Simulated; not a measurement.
The parent structure is CdI₂ in the CdI2 type structure (space group P-3m1, No. 164; layered, stacked along the Cartesian z axis).

```yaml
crystal:
  lattice:
    - [4.15259, 0.00000, 0.00000]
    - [-2.07629, 3.59624, 0.00000]
    - [0.00000, 0.00000, 6.55351]
  atoms:
    - { symbol: Cd, position: [0.00000, 0.00000, 0.00000] }
    - { symbol: I, position: [0.66667, 0.33333, 0.26115] }
    - { symbol: I, position: [0.33333, 0.66667, 0.73885] }
```

Cartesian axes are those of the cell as printed.

Computed with PBEsol-D3(BJ), no spin-orbit coupling, earlier PAW set.

Modification: the cell is compressed by 0.86 % along x with no lateral relaxation; the atoms relax in the strained cell.

Question: Predict the stress tensor and what it implies for the stiffness.

Answer: Stress of the strained cell less that of the base (GPa, compression positive):
```
   0.44    0.00    0.00
   0.00    0.16    0.03
   0.00    0.03    0.13
```

Then −Δσ_ii/ε with ε = -0.0086 gives relaxed-ion elastic constants: C11 ≈ 51 GPa.

Stability against distortions was not tested.
